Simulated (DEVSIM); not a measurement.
Structure: TiN/ZrO2/n-Si capacitor, at 300 K.

```tsv
layer (left to right)	material	thickness (nm)	Nd (cm⁻³)
1	ZrO2	6.30	-
2	Si	3400	2.8e16
```

Metal gate on the left, work function 4.7 eV. Fixed charge at the semiconductor interface -8.4e10 cm⁻² (in units of +e); interface traps 1e12 cm⁻² eV⁻¹, uniform in energy, neutral level at 0.5 of the gap above the valence band.

Constants are typed, rounded textbook-type inputs, not results; the design itself was drawn at random and stands for no fabricated device. Values at 300 K.

```tsv
parameter	ZrO2	Si
gap (eV)	5.7	1.124
affinity (eV)	2.6	4.05
permittivity	25	11.7
Nc (cm⁻³)	-	2.86e19
Nv (cm⁻³)	-	3.1e19
```

Simulated with DEVSIM: 1D Poisson equation in equilibrium, Boltzmann statistics, complete ionisation; no quantum confinement or tunnelling. Metal contacts follow the ideal Schottky-Mott rule: no Fermi-level pinning, no interface dipoles.

Problem. Give the band bending (positive: bands bend down) and minority sheet density.

Solution. 
| Vg (V) | ψs (V) | minority carriers (cm⁻²) |
|---|---|---|
| -0.6 | -0.932 | 2.0e12 |
| -0.3 | -0.735 | 3.1e9 |
| 0 | -0.453 | < 1e8 |
| 0.3 | -0.174 | < 1e8 |
| 0.6 | 0.084 | < 1e8 |
